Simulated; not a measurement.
KNbO3 under load (cubic perovskite strained to space group R-3m, atoms kept on centrosymmetric sites, without the ferroelectric displacements of the room-temperature crystal), PBEsol with spin-orbit coupling, rigid bands. Condition of this run: uniaxial stress along [111] of -2 GPa (compression positive) (the target of the relaxation). Band gap 1.47 eV, N_c = 2.03e19 cm⁻³ and N_v = 3.90e20 cm⁻³ at 300 K, conductivity masses of 0.469 mₑ (electrons) and 2.01 mₑ (holes). Take k_BT = 0.02585 eV.

Question: What built-in voltage has an abrupt junction with N_A = 1e17 and N_D = 1e18 cm⁻³, all dopants ionised?

Answer: V_bi = E_g/e − (k_BT/e) ln(N_c N_v/(N_A N_D)) = 1.47 − 0.02585 × 11.28 = 1.18 V, for the computed gap.

Question: Find the intrinsic carrier density and the intrinsic Fermi level.

Answer: n_i = √(N_c N_v) exp(−E_g/2k_BT) = 8.90e19 × exp(−28.43) = 4.0e7 cm⁻³. The level lies (k_BT/2) ln(N_v/N_c) = 38 meV from mid-gap (positive towards the conduction band). Each 0.1 eV added to the gap lowers n_i by a factor of 6.9.

Question: A film of it is 8 nm thick. Estimate the confinement energies in an infinite well.

Answer: ħ²π²/(2m t²) = 0.376 eV·nm²/(m/mₑ × t²) gives 12.5 meV for electrons and 2.92 meV for holes, so the gap would widen to about 1.49 eV. Finite barriers and nonparabolic bands lower this, and with several valleys or bands the heaviest mass along the normal sets the lowest level, not this average.

Rigid bands with the computed gap; masses take one relaxation time for all states.
